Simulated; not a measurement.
Base system: HgTe in the zinc blende structure (space group F-43m, No. 216; a = 6.573 Å). Axes: x, y, z lie along the cube axes.

All numbers come from r2SCAN, no spin-orbit coupling.

Strains are applied to the cell and any free atomic positions relax; under biaxial strain the out-of-plane vector relaxes too.

One change was made to it. Results:

| quantity | base | after |
|---|---|---|
| energy relative to the base (free energy F) | 0 meV/atom | +6.9 meV/atom |
| valley order (the lowest conduction-band minima on the path, energy above the VBM, named in the base's zone) | – | Γ 0.05 eV; L along [1-1-1] 0.84 eV |
| volume per atom | 35.49 Å³ | 36.06 Å³ |
| pressure (mean of the normal stresses, compression positive) | 0.0 GPa | -0.7 GPa |

### Question
Which of these changes matches the shifts?
(A) biaxial strain +0.50 %, plane normal [001], relaxed out of plane
(B) biaxial strain +2.50 %, plane normal [001], relaxed out of plane
(C) biaxial strain +3.00 %, plane normal [001], relaxed out of plane

### Answer
C, biaxial strain +3.00 %, plane normal [001], relaxed out of plane. For comparison, the valley order in the other runs: biaxial strain +2.50 %, plane normal [001], relaxed out of plane gives Γ 0.05 eV; L along [1-1-1] 0.87 eV; biaxial strain +0.50 %, plane normal [001], relaxed out of plane gives Γ 0.04 eV; L along [1-1-1] 0.97 eV.

Spin-orbit coupling, missing from the scalar runs, can matter with Hg and Te. Whether these cells are dynamically stable was not tested. All final runs are without spin polarisation.
